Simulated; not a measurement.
# Effect of isotropic strain −5.05 % on LiNbO3

The reference is LiNbO₃ in its paraelectric high-temperature phase (space group R-3c, No. 167; a = 5.185 Å, c = 13.689 Å (hexagonal axes)), not the ferroelectric R3c phase that is stable at room temperature.

One thing is altered: an isotropic linear strain of −5.05 %; the atoms relax in the strained cell, where symmetry keeps them from the polar distortion.

Calculations: r2SCAN, no spin-orbit coupling. Settings: 8×8×8 k-points, 0.05 eV Fermi–Dirac smearing.

```csv
quantity,base,changed,shift
volume per atom,10.62 Å³,9.09 Å³,-1.53 Å³
space group,R-3c (No. 167),R-3c (No. 167),–
shortest interatomic distance,1.962 Å,1.754 Å,-0.208 Å
energy relative to the base (free energy F),0 meV/atom,+148 meV/atom,+148 meV/atom
"pressure (mean of the normal stresses, compression positive)",0.00 GPa,35.80 GPa,+35.80 GPa
band gap,2.97 eV,3.34 eV,+0.363 eV
gap character,"indirect, Γ–S₀ (43 % along) → F","indirect, Γ → F",–
smallest direct gap,3.09 eV,3.44 eV,+0.35 eV
width of the top valence band,0.36 eV,0.57 eV,+0.21 eV
hole mass,–,"0.44 mₑ along c, 1.1 mₑ across (at Γ)",–
"valence-band top at Γ (three highest levels, from the VBM)",–,"0.00, -0.32, -0.32 eV",–
"valley order (the lowest conduction-band minima on the path, energy above the VBM, named in the base's zone)","F (1/2, 0, 1/2) 2.97 eV; Γ 3.02 eV","F (1/2, 0, 1/2) 3.34 eV; Γ 3.44 eV",–
largest internal atomic displacement,–,0.109 Å,–
```

Final structure:

```
CELL_PARAMETERS angstrom
      2.46143     1.42111     4.33256
     -2.46143     1.42111     4.33256
      0.00000    -2.84222     4.33256
ATOMIC_POSITIONS crystal
  Li 0.75000 0.75000 0.75000
  Li 0.25000 0.25000 0.25000
  Nb 0.00000 0.00000 0.00000
  Nb 0.50000 0.50000 0.50000
  O  0.60638 0.89362 0.25000
  O  0.39362 0.10638 0.75000
  O  0.25000 0.60638 0.89362
  O  0.75000 0.39362 0.10638
  O  0.89362 0.25000 0.60638
  O  0.10638 0.75000 0.39362
```

Masses are band curvatures over ±0.01 Å⁻¹ around the edge. Stability against distortions was not tested.
